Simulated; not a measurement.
```yaml
crystal:
  lattice:
    - [0.03962, 3.20867, 3.17119]
    - [3.20867, 0.03962, 3.17119]
    - [3.24829, 3.24829, 0.00000]
  atoms:
    - { symbol: Mg, position: [0.75100, 0.75100, 0.74900] }
    - { symbol: Mg, position: [0.24900, 0.24900, 0.25100] }
    - { symbol: Ge, position: [0.00000, 0.00000, 0.00000] }
```

Computed with PBEsol with spin-orbit coupling, rigid bands (plane waves, PAW). Condition of this run: uniaxial stress along [110] of -2 GPa (compression positive) (the target of the relaxation). Geometry: cell and atoms relaxed with PBEsol, then loaded as said.

Task: Is this a good metal at this level?

Result: No. No gap shows, but r2SCAN opens one on the same cell, so the missing gap may be the functional's error (that test had no spin-orbit coupling). N(E_F) = 0.061 states/eV a cell at 300 K and the Drude plasma energy along the best axis is 0.43 eV, several times under that of a simple or noble metal.
